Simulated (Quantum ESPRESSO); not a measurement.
**Input and output of a self-consistent single point for Tc (P6_3/mmc, 2 atoms in the cell) (Quantum ESPRESSO)**

Computed with PBE, PseudoDojo standard norm-conserving (PBE) pseudopotentials (plane waves; Quantum ESPRESSO).

This input was run:

```fortran
&control
    calculation = 'scf'
    prefix = 'Tc'
    outdir = './tmp/'
    pseudo_dir = './'
    tprnfor = .true.
    tstress = .true.
/
&system
    ibrav = 4
    celldm(1) = 5.17138694
    celldm(3) = 1.6059825819
    nat = 2
    ntyp = 1
    ecutwfc = 85
    occupations = 'smearing'
    smearing = 'marzari-vanderbilt'
    degauss = 0.0147
/
&electrons
    conv_thr = 1.0d-10
    mixing_beta = 0.5
/
ATOMIC_SPECIES
Tc    97.9072  Tc.upf
ATOMIC_POSITIONS crystal
Tc    0.33333333    0.66666667    0.25000000
Tc    0.66666667    0.33333333    0.75000000
K_POINTS automatic
11 11 6  0 0 0
```

The program printed (abridged):

```
     G-vector sticks info
     --------------------
     sticks:   dense  smooth     PW     G-vecs:    dense   smooth      PW
     Sum         637     637    187                20305    20305    3381

     bravais-lattice index     =            4
     lattice parameter (alat)  =       5.1714  a.u.
     unit-cell volume          =     192.3502 (a.u.)^3
     number of atoms/cell      =            2
     number of atomic types    =            1
     number of electrons       =        30.00
     number of Kohn-Sham states=           19
     kinetic-energy cutoff     =      85.0000  Ry
     charge density cutoff     =     340.0000  Ry
     scf convergence threshold =      1.0E-10
     mixing beta               =       0.5000
     number of iterations used =            8  plain     mixing
     Exchange-correlation= PBE
                           (   1   4   3   4   0   0   0)

     crystal axes: (cart. coord. in units of alat)
               a(1) = (   1.000000   0.000000   0.000000 )
               a(2) = (  -0.500000   0.866025   0.000000 )
               a(3) = (   0.000000   0.000000   1.605983 )

     reciprocal axes: (cart. coord. in units 2 pi/alat)
               b(1) = (  1.000000  0.577350 -0.000000 )
               b(2) = (  0.000000  1.154701  0.000000 )
               b(3) = (  0.000000 -0.000000  0.622672 )

     ./Tc.upf
     Pseudo is Norm-conserving + core correction, Zval = 15.0
     Using radial grid of 1492 points,  6 beta functions with:

     atomic species   valence    mass     pseudopotential
     Tc               15.00    97.90720     Tc( 1.00)

     24 Sym. Ops., with inversion, found (12 have fractional translation)

   Cartesian axes

     site n.     atom                  positions (alat units)
         1        Tc     tau(   1) = (  -0.0000000   0.5773503   0.4014956  )
         2        Tc     tau(   2) = (   0.5000000   0.2886751   1.2044869  )

     number of k points=    64  Marzari-Vanderbilt smearing, width (Ry)=  0.0147
                       cart. coord. in units 2pi/alat
        k(    1) = (   0.0000000   0.0000000   0.0000000), wk =   0.0027548
        k(    2) = (   0.0000000   0.0000000   0.1037786), wk =   0.0055096
        k(    3) = (   0.0000000   0.0000000   0.2075573), wk =   0.0055096
   [... 61 lines left out ...]

     Dense  grid:    20305 G-vectors     FFT dimensions: (  32,  32,  50)

     Initial potential from superposition of free atoms

     starting charge      29.9986, renormalised to      30.0000

     Self-consistent Calculation

     iteration #  1     ecut=    85.00 Ry     beta= 0.50
     Davidson diagonalization with overlap
     ethr =  1.00E-02,  avg # of iterations =  2.8

     Threshold (ethr) on eigenvalues was too large:
     Diagonalizing with lowered threshold

     Davidson diagonalization with overlap
     ethr =  1.31E-04,  avg # of iterations =  3.5

     total energy              =    -339.37660054 Ry
     estimated scf accuracy    <       0.05793284 Ry

     iteration #  2     ecut=    85.00 Ry     beta= 0.50
     Davidson diagonalization with overlap
     ethr =  1.93E-04,  avg # of iterations =  2.0

     total energy              =    -339.38808217 Ry
     estimated scf accuracy    <       0.00077963 Ry

     iteration #  3     ecut=    85.00 Ry     beta= 0.50
     Davidson diagonalization with overlap
     ethr =  2.60E-06,  avg # of iterations =  3.5

     total energy              =    -339.38819437 Ry
     estimated scf accuracy    <       0.00018418 Ry

   [... 4 blocks of this kind left out ...]

     iteration #  8     ecut=    85.00 Ry     beta= 0.50
     Davidson diagonalization with overlap
     ethr =  6.07E-11,  avg # of iterations =  2.0

     total energy              =    -339.38821461 Ry
     estimated scf accuracy    <          7.8E-10 Ry

     iteration #  9     ecut=    85.00 Ry     beta= 0.50
     Davidson diagonalization with overlap
     ethr =  2.59E-12,  avg # of iterations =  3.2

     End of self-consistent calculation

          k = 0.0000 0.0000 0.0000 (  2551 PWs)   bands (ev):

   -44.1174 -43.8742 -16.7393 -15.6229 -15.6229 -15.4357 -15.4357 -15.3941
    15.3833  17.2603  21.1480  21.1480  21.2042  21.8674  21.8674  22.5940
    22.5940  24.3772  25.2601

          k = 0.0000 0.0000 0.1038 (  2539 PWs)   bands (ev):

   -44.1014 -43.8908 -16.6539 -15.6105 -15.6105 -15.4895 -15.4484 -15.4484
    15.6861  17.3507  21.0167  21.0167  21.0480  21.6937  21.6937  22.9786
    22.9786  23.5320  25.2682

   [... 62 blocks of this kind left out ...]

     the Fermi energy is    22.6959 ev

!    total energy              =    -339.38821461 Ry
     estimated scf accuracy    <          1.2E-12 Ry
     smearing contrib. (-TS)   =       0.00024374 Ry
     internal energy E=F+TS    =    -339.38845835 Ry

     The total energy is F=E-TS. E is the sum of the following terms:
     one-electron contribution =     -45.67981411 Ry
     hartree contribution      =      44.34913196 Ry
     xc contribution           =     -54.40035599 Ry
     ewald contribution        =    -283.65742021 Ry

     convergence has been achieved in   9 iterations

     Forces acting on atoms (cartesian axes, Ry/au):

     atom    1 type  1   force =    -0.00000000    0.00000000    0.00000000
     atom    2 type  1   force =     0.00000000   -0.00000000    0.00000000

     Total force =     0.000000     Total SCF correction =     0.000000

          total   stress  (Ry/bohr**3)                   (kbar)     P=       40.45
   0.00029134  -0.00000000   0.00000000           42.86       -0.00        0.00
  -0.00000000   0.00029134  -0.00000000           -0.00       42.86       -0.00
   0.00000000  -0.00000000   0.00024217            0.00       -0.00       35.62

   JOB DONE.
```

The run converged in 9 iterations.

The starting cell comes from a database of computed structures (which also holds hypothetical and non-ambient phases and stackings), without a prior relaxation at this level. Spin polarisation is off. With a pressure of about 4 GPa the cell is away from its equilibrium volume at this level.

Cost on one core of a shared machine: roughly 50 s.
